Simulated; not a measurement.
System: Al-vacancy pair (Al on one host Zr site, one O site vacant) in monoclinic ZrO2 (charge state +1). Calculation: PBE, PAW (plane waves to 420 eV).

Settings: 96 host sites, the relaxed PBE lattice, the Γ point alone, smearing 0.01 eV, spin-restricted, no image-charge correction. Static, classical nuclei. The charge state is imposed; whether it is stable for some Fermi level was not computed. Forms of the defect that were not tried may lie lower.

Barriers: single points on a 2×2×2 k-point mesh shifted by half a step at the bands' geometries.

The step: one O atom jumps into the vacancy from a nearby O site (Al-vacancy distance between ideal sites 2.06 → 2.08 Å). Atoms about the jump, Cartesian Å from the middle of the jump, before and after:

```tsv
atom	x0	y0	z0	x1	y1	z1
O1	-0.22	1.28	-0.56	0.22	-1.28	0.56
Al2	1.50	0.54	-0.63	1.58	-0.20	-0.07
Zr3	-1.74	-2.58	0.13	-1.49	-2.47	0.18
Zr4	-1.06	0.59	-2.46	-1.04	0.49	-2.57
O5	-2.21	-1.02	-1.21	-2.16	-0.97	-1.23
O6	0.61	-0.58	-1.91	0.66	-0.33	-1.81
O7	2.35	-1.08	1.51	2.55	-1.05	1.48
O8	2.93	-0.80	-1.12	2.96	-0.94	-1.10
O9	-2.65	-0.95	1.40	-2.65	-0.93	1.43
O10	2.10	1.46	0.96	2.04	1.36	0.91
Zr11	0.99	-2.13	2.57	0.92	-2.04	2.45
O12	-0.28	-0.59	3.10	-0.35	-0.63	3.24
O13	-0.30	-3.84	-0.62	-0.32	-3.98	-0.55
O14	-2.62	1.68	-1.50	-2.28	1.69	-1.38
O15	2.50	1.76	-1.59	2.67	1.83	-1.63
O16	-0.75	-3.09	1.93	-0.76	-3.20	2.07
O17	-0.78	2.07	2.06	-0.73	1.91	1.89
```

Task: Predict the transition state.

Result: 
| atom | x | y | z |
|---|---|---|---|
| O1 | 0.02 | -0.48 | -0.24 |
| Al2 | 1.71 | 0.14 | -0.12 |
| Zr3 | -1.54 | -2.37 | 0.09 |
| Zr4 | -0.93 | 0.37 | -2.45 |
| O5 | -2.31 | -0.98 | -1.32 |
| O6 | 0.83 | -0.34 | -2.78 |
| O7 | 2.39 | -0.94 | 1.40 |
| O8 | 2.88 | -0.92 | -1.15 |
| O9 | -2.66 | -0.87 | 1.37 |
| O10 | 2.06 | 1.54 | 1.13 |
| Zr11 | 1.00 | -2.04 | 2.52 |
| O12 | -0.24 | -0.49 | 3.08 |
| O13 | -0.29 | -3.85 | -0.57 |
| O14 | -2.36 | 1.71 | -1.31 |
| O15 | 2.42 | 1.67 | -1.39 |
| O16 | -0.73 | -3.01 | 1.99 |
| O17 | -0.78 | 2.06 | 2.02 |
It lies 1.36 eV above the start and 1.37 eV above the end. The saddle point's order was not checked.
